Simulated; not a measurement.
## MgTe: strain tensor (xx, yy, zz, yz, xz, xy) = (−1.81, +1.97, +0.90, +0.72, −1.83, −1.94) %

The reference is MgTe in the wurtzite structure (space group P6_3mc, No. 186; a = 4.6086 Å, c = 7.5008 Å). Axes: x lies along a and z along c of the hexagonal cell.

The change: strain tensor (xx, yy, zz, yz, xz, xy) = (−1.81, +1.97, +0.90, +0.72, −1.83, −1.94) %; the atoms relax in the strained cell.

Method: PBE/PAW, no SOC, earlier PAW set. k-mesh 8×8×5 (Γ-centred); smearing 0.05 eV (Fermi–Dirac).

The volume per atom rises by 0.33 Å³ (34.49 Å³ → 34.82 Å³) and the space group goes from P6_3mc (No. 186) to P1 (No. 1). The energy goes up by 6.0 meV/atom and the pressure (mean of the normal stresses, compression positive) shrinks by 0.378 GPa (-0.01 GPa → -0.38 GPa). The band gap falls by 0.20 eV to 2.17 eV (an upper bound: an edge found on the path is not a true extremum; the base alone) and the largest internal atomic displacement is 0.076 Å. The stress (xx, yy, zz, yz, xz, xy; compression positive) is (0.15, -0.73, -0.57, -0.19, 0.37, 0.42) GPa.

Spin-orbit coupling, missing from the scalar runs, can matter with Te. Stability against distortions was not tested.
